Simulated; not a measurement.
A structure of tetragonal ZrO2 (0 0 1) on alpha cristobalite (0 0 1), 1 Si on Zr sites at each interface, 2 anions of the cut taken off so that formal charges cancel (film strained to the substrate, faces as cut) off equilibrium:

```yaml
crystal:
  lattice:
    - [5.08305, 0.00000, -0.02094]
    - [0.00000, 5.08305, 0.09237]
    - [-0.97282, 0.54714, 28.80666]
  atoms:
    - { symbol: Si, position: [0.26868, 0.18459, 0.14700] }
    - { symbol: Si, position: [0.81020, 0.75178, 0.02058] }
    - { symbol: Si, position: [0.75731, 0.23771, 0.08387] }
    - { symbol: Si, position: [0.32384, 0.67022, 0.21044] }
    - { symbol: O, position: [0.37385, 0.40075, 0.18285] }
    - { symbol: O, position: [0.47833, 0.15882, 0.10552] }
    - { symbol: O, position: [0.71670, 0.51184, 0.05294] }
    - { symbol: O, position: [0.98573, 0.28106, 0.12333] }
    - { symbol: O, position: [0.22886, 0.89815, 0.17186] }
    - { symbol: O, position: [0.85156, 0.00967, 0.04967] }
    - { symbol: Si, position: [0.34630, 0.15570, 0.40018] }
    - { symbol: Si, position: [0.83645, 0.70697, 0.27406] }
    - { symbol: Si, position: [0.82267, 0.19261, 0.33736] }
    - { symbol: Si, position: [0.38535, 0.63031, 0.46237] }
    - { symbol: O, position: [0.47542, 0.41371, 0.42496] }
    - { symbol: O, position: [0.56343, 0.07670, 0.36249] }
    - { symbol: O, position: [0.75187, 0.47286, 0.31014] }
    - { symbol: O, position: [0.06848, 0.24029, 0.37353] }
    - { symbol: O, position: [0.09624, 0.61681, 0.24719] }
    - { symbol: O, position: [0.27961, 0.89727, 0.43340] }
    - { symbol: O, position: [0.59739, 0.76135, 0.23533] }
    - { symbol: O, position: [0.90386, 0.97935, 0.29934] }
    - { symbol: Si, position: [0.69995, 0.60326, 0.54794] }
    - { symbol: Zr, position: [0.14494, 0.22066, 0.55301] }
    - { symbol: Zr, position: [0.66181, 0.19343, 0.64743] }
    - { symbol: Zr, position: [0.19157, 0.70050, 0.63570] }
    - { symbol: O, position: [0.61068, 0.75113, 0.49811] }
    - { symbol: O, position: [0.77030, 0.29862, 0.53434] }
    - { symbol: O, position: [0.39174, 0.00406, 0.60337] }
    - { symbol: O, position: [0.99298, 0.34361, 0.61550] }
    - { symbol: O, position: [0.19519, 0.46071, 0.49599] }
    - { symbol: O, position: [0.94164, 0.79251, 0.56876] }
    - { symbol: O, position: [0.46193, 0.51389, 0.58492] }
    - { symbol: Zr, position: [0.68730, 0.66972, 0.73286] }
    - { symbol: Zr, position: [0.20832, 0.17880, 0.74120] }
    - { symbol: Zr, position: [0.73701, 0.14698, 0.82529] }
    - { symbol: Zr, position: [0.24402, 0.63140, 0.83746] }
    - { symbol: O, position: [0.40690, 0.92653, 0.69716] }
    - { symbol: O, position: [0.88561, 0.34806, 0.70564] }
    - { symbol: O, position: [0.45409, 0.88108, 0.79337] }
    - { symbol: O, position: [0.99932, 0.40233, 0.79387] }
    - { symbol: O, position: [0.87023, 0.84693, 0.66766] }
    - { symbol: O, position: [0.40055, 0.43586, 0.68121] }
    - { symbol: O, position: [0.93875, 0.91234, 0.76881] }
    - { symbol: O, position: [0.49604, 0.39377, 0.77409] }
    - { symbol: Si, position: [0.72006, 0.49564, 0.92909] }
    - { symbol: Zr, position: [0.19840, 0.12513, 0.91880] }
    - { symbol: O, position: [0.47945, 0.70851, 0.89994] }
    - { symbol: O, position: [0.88941, 0.40010, 0.88194] }
    - { symbol: O, position: [0.98615, 0.32968, 0.96160] }
    - { symbol: O, position: [0.99435, 0.90134, 0.86474] }
    - { symbol: O, position: [0.39505, 0.25801, 0.85983] }
    - { symbol: O, position: [0.79787, 0.76565, 0.96629] }
    - { symbol: O, position: [0.51333, 0.27791, 0.95168] }
```

Computed with PBE (plane waves to 420 eV, PAW). Spin–orbit coupling is left out; the runs are not spin-polarised. Its k-point mesh 5×5×1, Fermi–Dirac width 0.05 eV.

Task: What forces act on the atoms (eV/Å, in the order given), and what is the pressure?

Result: 
```
atom      Fx      Fy      Fz
----  ------  ------  ------
Si1    0.025   0.002   0.183
Si2   -0.232  -0.141  -0.731
Si3    0.003   0.015   0.078
Si4    0.002   0.055   0.313
O5     0.030  -0.068  -0.098
O6     0.127  -0.020  -0.115
O7    -0.014   0.174   0.140
O8    -0.017   0.011  -0.114
O9    -0.006   0.091  -0.124
O10    0.092  -0.383  -0.005
Si11   0.125   0.072   0.569
Si12  -0.047  -0.015   0.472
Si13  -0.015  -0.081   0.580
Si14   0.046  -0.357   0.715
O15   -0.051  -0.213  -0.406
O16    0.168  -0.023  -0.280
O17   -0.005   0.131  -0.256
O18   -0.152   0.020  -0.309
O19    0.128  -0.054  -0.198
O20   -0.055   0.210  -0.249
O21   -0.127  -0.009  -0.193
O22    0.064  -0.186  -0.263
Si23   0.209  -0.231   0.371
Zr24  -0.339   0.024   0.737
Zr25   0.002  -0.062   0.198
Zr26  -0.303  -0.033   0.242
O27   -0.261   0.234  -0.243
O28    0.352  -0.001  -0.058
O29   -0.140  -0.023  -0.112
O30    0.077   0.007  -0.130
O31    0.133  -0.047  -0.244
O32    0.150   0.260  -0.102
O33   -0.113   0.067   0.044
Zr34   0.069   0.033  -0.140
Zr35  -0.290  -0.132  -0.192
Zr36  -0.081  -0.160  -0.689
Zr37  -0.158  -0.174  -0.690
O38    0.038   0.099   0.271
O39    0.116   0.234   0.109
O40    0.052   0.046   0.391
O41    0.082   0.041   0.292
O42    0.108   0.068  -0.112
O43    0.119   0.044  -0.134
O44   -0.061   0.164  -0.140
O45   -0.072  -0.131   0.046
Si46  -0.323  -1.239  -0.498
Zr47   0.239   0.539  -0.972
O48    0.161   0.133   0.387
O49    0.242  -0.060  -0.016
O50    0.321   0.082   0.330
O51    0.200   0.121   0.390
O52   -0.227   0.172   0.366
O53    0.035   0.710   0.547
O54   -0.429  -0.014   0.040
```

Pressure: -1.25 GPa.
